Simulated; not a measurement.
By PBEsol, the system below comes out a metal.

```xyz
6
Lattice="4.5053 0.0000 0.0000 0.0000 4.5053 0.0000 0.0000 0.0000 3.1767" Properties=species:S:1:pos:R:3 pbc="T T T"
Ir     2.2527     2.2527     1.5884
Ir     0.0000     0.0000     0.0000
O      1.3906     1.3906     0.0000
O      3.1147     3.1147     0.0000
O      0.8620     3.6433     1.5884
O      3.6433     0.8620     1.5884
```

Space group of this cell: P4_2/mnm, rutile. The cell is taken as given; by PBEsol its mean pressure is -6.5 GPa.

The current runs along the normal of the first two printed vectors, the (001) plane. All runs by the program, plane waves and PAW, without spin-orbit coupling; the base is PBEsol.

| run | mean pressure (GPa) | G/A, both spins (10¹⁵ S/m²) |
|---|---|---|
| base | -6.5 | 0.52 |
| all lengths scaled by 0.98 | 12.9 | 0.53 |
| all lengths scaled by 1.02 | -20.6 | ? |
| lengths across the current scaled by 0.98, ions clamped | 4.5 | 0.52 |
| lengths across the current scaled by 1.02, ions clamped | -15.2 | 0.52 |
| lengths along the current scaled by 0.97, ions clamped | 5.0 | ? |
| lengths along the current scaled by 1.03, ions clamped | -15.4 | ? |

Task: Fill in the missing entries.

Result: 
- all lengths scaled by 1.02, G/A, both spins (10¹⁵ S/m²): 0.51
- lengths along the current scaled by 0.97, ions clamped, G/A, both spins (10¹⁵ S/m²): 0.55
- lengths along the current scaled by 1.03, ions clamped, G/A, both spins (10¹⁵ S/m²): 0.50
